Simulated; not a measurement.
Step 3 of the relaxation of Al on the Hf site + O vacancy in polar orthorhombic HfO2 (PBE cell), charge +1: positions (Å) and forces (eV/Å). Level of theory: HSE06, PAW (plane waves to 420 eV). Γ-point k-points, no spin polarisation. The relaxation began from a geometry prepared with PBE, with small random moves.

```
95
Lattice="10.5877 0.0000 0.0000 0.0000 10.1382 0.0000 0.0000 0.0000 10.2024" Properties=species:S:1:pos:R:3:forces:R:3 pbc="T T T"
Al     0.5208     0.8761     1.1952    0.1629    0.3014   -0.2871
Hf     2.4602     1.3714     3.8782   -0.0099    0.0089    0.0892
Hf     2.8607     3.7879     1.4488   -0.1943   -0.2661    0.0167
Hf     5.1243     3.7837     3.9852   -0.0165   -0.0293   -0.0412
O      0.6969     0.3993     2.9488    0.0728    0.0900   -0.1367
O      0.9254     2.3629     0.1115   -0.1099   -0.2364    0.1929
O      1.4810     2.8395     2.7316    0.0749    0.0615    0.0096
O      1.9988     0.1654     0.4990   -0.2300    0.0550    0.1142
O      3.4398     4.8260     3.1666    0.0230   -0.0222   -0.0092
O      3.7029     2.4278     0.0956    0.0032    0.0346   -0.0003
O      4.2196     2.4299     2.6483   -0.0128    0.0462   -0.0046
O      4.5515     4.7931     0.5796   -0.0053    0.0147   -0.0085
Hf     0.1740     1.3044     6.4551   -0.0286   -0.0850    0.0167
Hf     2.4386     1.3631     9.0358    0.1041    0.0257   -0.1775
Hf     2.7838     3.7077     6.4818   -0.0305    0.0081    0.0277
Hf     5.0773     3.7510     9.0158   -0.0312   -0.0005    0.0161
O      0.7511     0.2628     8.1439    0.0048    0.0120   -0.0513
O      1.2001     2.6748     5.2617    0.0490   -0.0059    0.0159
O      1.4333     2.7239     7.7877   -0.0260   -0.0349    0.0165
O      1.8683     0.2722     5.5700   -0.0213    0.0048    0.0226
O      3.3598     4.7677     8.2070    0.0196    0.0078    0.0015
O      3.7998     2.3739     5.1858    0.0281    0.0233   -0.0017
O      4.0650     2.3731     7.7435    0.0126    0.0440   -0.0151
O      4.5321     4.7628     5.7053   -0.0181   -0.0191   -0.0235
Hf     0.1576     6.4220     1.3153    0.0208   -0.0700   -0.0143
Hf     2.4710     6.4790     3.9117   -0.0117   -0.0368   -0.0539
Hf     2.8959     8.7468     1.3712    0.0106   -0.0060   -0.0400
Hf     5.1110     8.7858     3.9435    0.0232    0.0100    0.0175
O      0.7699     5.4979     3.1030   -0.0144   -0.0102    0.0145
O      1.1822     7.7237     0.0456    0.0041   -0.0370    0.0162
O      1.4834     7.8435     2.6137   -0.0193   -0.0427    0.0017
O      1.8747     5.3074     0.5534   -0.0032    0.0703   -0.0186
O      3.3892     9.8527     3.1169    0.0063   -0.0124   -0.0007
O      3.8480     7.4112     0.0781    0.0091    0.0034   -0.0148
O      4.1465     7.4316     2.6471   -0.0123    0.0286    0.0046
O      4.6062     9.8160     0.5887   -0.0422    0.0013    0.0149
Hf     0.1810     6.4344     6.4821   -0.0172   -0.0012    0.0312
Hf     2.4486     6.3903     9.0077    0.0137    0.0042    0.0179
Hf     2.8068     8.8161     6.4718   -0.0315    0.0615    0.0663
Hf     5.1154     8.8123     9.0002   -0.0357    0.0581   -0.0055
O      0.7130     5.3702     8.2323    0.0147    0.0165   -0.0006
O      1.1732     7.7733     5.1627    0.0126   -0.0051    0.0089
O      1.4641     7.7385     7.7047   -0.0396    0.0018   -0.0136
O      1.8290     5.3061     5.5759    0.0191    0.0011   -0.0071
O      3.3708     9.8433     8.2129    0.0079   -0.0152    0.0182
O      3.8159     7.4420     5.1978    0.0346    0.0033    0.0044
O      4.1037     7.4517     7.7240    0.0015   -0.0198   -0.0129
O      4.5458     9.8166     5.6920   -0.0088   -0.0090   -0.0167
Hf     5.5147     1.3212     1.3872    0.0072   -0.0142    0.0483
Hf     7.7139     1.2009     4.0314   -0.0211    0.0652   -0.1273
Hf     8.0088     3.8384     1.2829    0.0209   -0.0514   -0.0528
Hf    10.6048     3.9025     4.0590    0.0162    0.0362   -0.0494
O      6.0275     0.2577     3.1526   -0.0324   -0.0046   -0.0126
O      6.3415     2.7117     0.0853    0.0403   -0.0083   -0.0064
O      7.0624     2.5011     2.5580    0.0363   -0.0297    0.0174
O      7.2221     0.3206     0.5528   -0.0228   -0.0263   -0.0310
O      8.8252     4.6181     3.0826   -0.0277    0.0294   -0.0065
O      8.8941     2.5556    -0.0026    0.0196    0.0125    0.0212
O      9.8164     4.7995     0.5485    0.0132    0.0369   -0.0026
Hf     5.4038     1.3535     6.4992    0.0274   -0.0703   -0.0063
Hf     7.7426     1.3529     8.9956   -0.0372   -0.0287    0.0083
Hf     8.0975     3.7040     6.4203    0.0569   -0.0066    0.0060
Hf    10.3704     3.6649     9.0573   -0.0048   -0.1305    0.0701
O      5.9930     0.3399     8.2517   -0.0024    0.0042    0.0095
O      6.4505     2.6531     5.1636    0.0259   -0.0084    0.0106
O      6.7243     2.7188     7.7062    0.0006   -0.0092   -0.0055
O      7.1508     0.2802     5.7597   -0.0119    0.0249    0.0148
O      8.6494     4.7494     8.1750   -0.0242    0.0231   -0.0144
O      9.1648     2.4241     4.8992    0.0284    0.0283    0.0290
O      9.3757     2.3509     7.6257   -0.0333   -0.0002    0.0188
O      9.8375     4.7787     5.7172   -0.0366    0.0200    0.0594
Hf     5.4830     6.4518     1.3192    0.0060   -0.0321   -0.0135
Hf     7.8133     6.3621     3.8700    0.0244    0.0535   -0.0075
Hf     8.1311     8.8243     1.3270   -0.0810   -0.0465    0.0247
Hf    10.4436     8.8366     3.8468    0.0102   -0.0525    0.0659
O      6.1568     5.2573     3.0098   -0.0052    0.0185    0.0239
O      6.4824     7.7955     0.0349    0.0483   -0.0082   -0.0212
O      6.8087     7.7145     2.5899    0.0076    0.0059   -0.0157
O      7.1680     5.4340     0.4904    0.0071    0.0030    0.0047
O      8.7061     9.8568     3.0845   -0.0685   -0.0484    0.0320
O      9.1178     7.4733     0.0398   -0.0060   -0.0167   -0.0146
O      9.4332     7.4536     2.5973   -0.0267    0.0022    0.0353
O      9.8973     9.8663     0.5531    0.2130    0.1081   -0.0266
Hf     5.4521     6.4271     6.4693   -0.0158    0.0295    0.0316
Hf     7.7765     6.4235     8.9475   -0.0053   -0.0334    0.0330
Hf     8.1295     8.7575     6.4469   -0.0225    0.0627   -0.0100
Hf    10.4153     8.7994     9.0049    0.0040    0.0604   -0.0238
O      6.0119     5.3993     8.2132   -0.0009    0.0221   -0.0168
O      6.4893     7.7252     5.1299    0.0351   -0.0309   -0.0104
O      6.7528     7.7699     7.6783   -0.0155   -0.0309    0.0173
O      7.1791     5.3330     5.6049    0.0037    0.0069    0.0082
O      8.6763     9.8238     8.2104   -0.0011    0.0048    0.0216
O      9.1354     7.4289     5.1375    0.0266   -0.0012    0.0131
O      9.3953     7.4503     7.6986   -0.0020    0.0219    0.0037
O      9.7910     9.8702     5.5889    0.0633   -0.0236    0.0472
```

The cell's energy here lies 0.035 eV above the relaxed end, reached after 7 steps.
